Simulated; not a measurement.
Start of a relaxation of zinc blende BP, (110) cell, strained to AlN (held in plane at the lattice of AlN):

```xyz
4
Lattice="3.1135 0.0000 0.0000 0.0000 4.4031 0.0000 0.0000 0.0000 3.2939" Properties=species:S:1:pos:R:3 pbc="T T T"
B      0.0000     0.0000     0.0000
P      1.5567     1.1008     0.0000
B      1.5567     2.2015     1.6469
P      0.0000     3.3023     1.6469
```

Computed with PBE (plane waves to 420 eV, PAW). Spin–orbit coupling is left out. Its k-point mesh 10×7×9, Fermi–Dirac width 0.01 eV.

Held fixed: cell quantities a, b, angles; free forces relaxed under 0.01 eV/Å.

Q: What does it relax into, and how much energy is released?

A: The energy falls by 0.024 eV, and the end has space group Imm2, which the start had and the run cannot lower.

```xyz
4
Lattice="3.1135 0.0000 0.0000 0.0000 4.4031 0.0000 0.0000 0.0000 3.2472" Properties=species:S:1:pos:R:3 pbc="T T T"
B      0.0000    -0.0098     0.0000
P      1.5567     1.1105     0.0000
B      1.5567     2.1918     1.6236
P      0.0000     3.3121     1.6236
```
